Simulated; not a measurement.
# Cr2GaC, element substitutions

Base system: Cr$_{2}$GaC (space group P6_3/mmc, No. 194; a = 2.832 Å, c = 12.383 Å; non-magnetic; a cell from a computed database, its experimental status unchecked).

Each row replaces one element on all its sites; cell and atoms are relaxed.

Calculations: PBEsol, no spin-orbit coupling.

```tsv
change	density	shortest interatomic distance	c/a ratio
base	7.17 g/cm³	194.4 pm	4.373
C → Sn	7.76 g/cm³	257.2 pm	5.477
C → O	7.38 g/cm³	204.0 pm	4.995
C → Si	?	?	?
```

Some entries are withheld; estimate them.


- C → Si, density: 6.83 g/cm³
- C → Si, shortest interatomic distance: 249.6 pm
- C → Si, c/a ratio: 6.194

Stability against distortions was not tested. As relaxed here, Cr2GaSn, Cr2GaO and Cr2GaSi are hypothetical phases, not in the database extracts checked. Starting moments died away, wholly or in part, for the base, C → O and C → Si; another magnetic solution may exist. No Hubbard U is applied and the magnetic state is the run's own (Cr2GaSn and Cr2GaO ferromagnetic); all runs started from parallel Cr moments, and antiferromagnetic order was not tried, so the structures can differ from those of the magnetic ground state. Spin-polarised in the final run: Cr2GaSn and Cr2GaO; the other runs are not. Cr2GaSn and Cr2GaSi changed shape or symmetry markedly on relaxing and may have left the parent's structure type.
